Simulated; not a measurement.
Base system: KNbO3 (space group P4mm, No. 99; a = 3.993 Å, c = 4.223 Å). Axes: x, y, z lie along a, b, c of the conventional cell.

Computed with DFT with PBE, PAW potentials and a 420 eV plane-wave cutoff, no spin-orbit coupling.

Before the change:

- Shortest interatomic distance = 3.465 bohr

Perturbation: the cell is stretched by 1.37 % along x with no lateral relaxation; the atoms relax in the strained cell.

Task: Estimate the effect on the largest internal atomic displacement, energy relative to the base, shortest interatomic distance and stress.

Result: The largest internal atomic displacement is 0.017 Å; the energy goes up by 2.5 meV/atom; the shortest interatomic distance is nearly the same (3.465 bohr against 3.463 bohr); the stress (xx, yy, zz, yz, xz, xy; compression positive) amounts to (-4.23, -1.08, -0.79, 0.00, 0.00, 0.00) GPa.

No phonon test of stability was made. This is not the structure that KNbO3 has at room temperature and ambient pressure.
